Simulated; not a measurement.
Terminations of the (111) face of rock-salt ZrN against the chemical potential of N. Δμ(N) runs from -3.46 eV (Zr-rich) to 0 (N-rich), a span set by the bulk's formation energy; reservoirs: ½ N2(g), hcp Zr. Values are surface energies in J/m², without vibrational terms. Labels give the top and bottom planes; other terminations than these are not in the comparison.

These are PBE (plane waves to 420 eV, PAW) values and carry that method's errors.

```csv
Δμ(N) (eV),N / N (excess 1 N),Zr / Zr (excess 1 Zr)
-3.46,3.77,1.83
-2.77,3.16,2.43
-2.08,2.56,3.04
-1.39,1.95,3.65
-0.69,1.34,4.26
0.00,0.74,4.86
```
